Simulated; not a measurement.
**(Ga,In)N: Ga5In3N8**

A 16-atom cell of (Ga,In)N started in the wurtzite structure, site fractions Ga 0.625, In 0.375, short-range order -0.07 in the first shell of the mixed sites (0 is random, a negative value favours unlike neighbours), space group P1 at the end.

The mixing enthalpy is taken against the end members in the wurtzite type, relaxed in the same cell and mesh.

Computed with PBE (plane waves to 420 eV, PAW). Spin–orbit coupling is left out; PBE gaps are too small against experiment. Its k-point mesh 3×4×4, Fermi–Dirac width 0.01 eV.

volume per atom: 13.22 Å³
Ga–N bonds: 1.984 Å on average, from 1.942 to 2.027 (20)
In–N bonds: 2.167 Å on average, from 2.148 to 2.191 (12)
mixing enthalpy per site of the mixed sublattice: 57 meV
departure of the mean lattice parameter from Vegard's line: under 0.15 %, inside the noise of the relaxations
PBE gap over the mesh and listed points off it: 0.74 eV

```yaml
crystal:
  lattice:
    - [6.74347, -0.00097, 0.00042]
    - [-0.00082, 5.78923, 0.00190]
    - [0.00032, 0.00178, 5.41691]
  atoms:
    - { symbol: In, position: [0.00733, 0.32437, 0.99736] }
    - { symbol: Ga, position: [0.49452, 0.33461, 0.99629] }
    - { symbol: Ga, position: [0.25991, 0.83510, 0.99856] }
    - { symbol: In, position: [0.73657, 0.83675, 0.99794] }
    - { symbol: Ga, position: [0.26178, 0.16106, 0.49845] }
    - { symbol: Ga, position: [0.73962, 0.17114, 0.50089] }
    - { symbol: Ga, position: [0.49480, 0.66350, 0.49881] }
    - { symbol: In, position: [0.00541, 0.67117, 0.49719] }
    - { symbol: N, position: [0.00218, 0.30383, 0.40030] }
    - { symbol: N, position: [0.49856, 0.33893, 0.36791] }
    - { symbol: N, position: [0.27057, 0.84341, 0.36416] }
    - { symbol: N, position: [0.73051, 0.84264, 0.40010] }
    - { symbol: N, position: [0.27131, 0.15148, 0.86502] }
    - { symbol: N, position: [0.73142, 0.18710, 0.86296] }
    - { symbol: N, position: [0.47988, 0.65040, 0.86444] }
    - { symbol: N, position: [0.01562, 0.68452, 0.89762] }
```
